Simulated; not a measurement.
```
CELL_PARAMETERS angstrom
      3.43743     0.00000     0.00000
     -1.71871     2.97690     0.00000
      0.00000     0.00000    27.56000
ATOMIC_POSITIONS crystal
  Se 0.66667 0.33333 0.32832
  Ta 0.33333 0.66667 0.38952
  Se 0.66667 0.33333 0.45017
  Se 0.00000 0.00000 0.55802
  Ti 0.66667 0.33333 0.61534
  Se 0.33333 0.66667 0.67278
```

These are PBE+D3(BJ) (plane waves to 420 eV, PAW) values and carry that method's errors. No spin–orbit coupling; the runs are not spin-polarised. Its k-point mesh 15×15×1, Fermi–Dirac width 0.05 eV. A dipole correction is on.

**Question.** Name the layers and their stacking, and give its binding.

**Answer.** TiSe2 (1×1) on TaSe2 (1×1), started at antiparallel, shifted by (2/3,1/3) (TaSe2 trigonal-prismatic (1H); TiSe2 octahedral (1T); facing atoms over hollows or bridges; layers strained to one cell).
```
Property                                                                 Result
-------------------------------------------------------------  ----------------
step of the vacuum level across the stack (top less bottom)            -0.16 eV
in-plane strain of TiSe2 against the same sheet relaxed alone            -1.3 %
interaction energy of the frozen layers                            -32.6 meV/Å²
interaction energy without the D3 term at this geometry             +4.5 meV/Å²
work functions of the lower and upper faces                    5.41 and 5.25 eV
```
